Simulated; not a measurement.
Base system: LiH in the rock salt structure (space group Fm-3m, No. 225; a = 4.007 Å). Axes: x, y, z lie along the cube axes.

(Cell as relaxed with PBE.)

Levels (PAW, earlier PAW set): PBE (420 eV, without spin-orbit coupling); r2SCAN (500 eV, spin-orbit coupling left out).

Each level relaxes its own structure.

| base | PBE | r2SCAN |
|---|---|---|
| volume per atom | 8.04 Å³ | 8.02 Å³ |
| lattice parameter a | 4.007 Å | 4.004 Å |
| band gap | 2.98 eV | 3.63 eV |

It is then changed as follows: uniaxial strain ε_yy = −0.84 %, all other strain components held at zero; the atoms relax in the strained cell.

| quantity | PBE | r2SCAN |
|---|---|---|
| shift of the gap caused by the change | -0.09 eV | ? |
| smallest direct gap | 2.96 eV | ? |
| band gap | 2.90 eV | ? |

Problem. What does r2SCAN give?

Solution. 
- shift of the gap caused by the change, r2SCAN: -0.09 eV
- smallest direct gap, r2SCAN: 3.61 eV
- band gap, r2SCAN: 3.54 eV

PBE's smallest direct gap lies 0.65 eV below r2SCAN's; PBE's band gap lies 0.645 eV below r2SCAN's; the two agree on the shift of the gap caused by the change. Neither level is exact; r2SCAN is the comparison here, not a measurement.

Whether these cells are dynamically stable was not tested.
